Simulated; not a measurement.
# BaTiO3: response to strain

Base system: BaTiO3 in the cubic perovskite structure (space group Pm-3m, No. 221; a = 3.9702 Å).

Strains are applied to the cell and any free atomic positions relax.

Computed with Kohn–Sham DFT with the PBEsol functional, run with PAW and 420 eV plane waves, no SOC, earlier PAW set.

Computed cases, in order: isotropic strain −1.78 %; isotropic strain −0.36 %; the unstrained base; isotropic strain +3.45 %; isotropic strain +4.28 %.

### Question
Between which two neighbouring cases does the gap turn between direct and indirect?

### Answer
Between isotropic strain −1.78 % (1.93 eV, direct at Γ) and isotropic strain −0.36 % (1.84 eV, indirect, R → Γ). The whole series: isotropic strain −1.78 %: 1.93 eV, direct at Γ; isotropic strain −0.36 %: 1.84 eV, indirect, R → Γ; the unstrained base: 1.82 eV, indirect, R → Γ; isotropic strain +3.45 %: 1.61 eV, indirect, R → Γ; isotropic strain +4.28 %: 1.56 eV, indirect, R → Γ.

Stability against distortions was not tested. The final runs are not spin-polarised. Many cubic perovskites are stable only at high temperature; tilts and polar distortions were not tested. This is not the structure that BaTiO3 has at room temperature and ambient pressure.
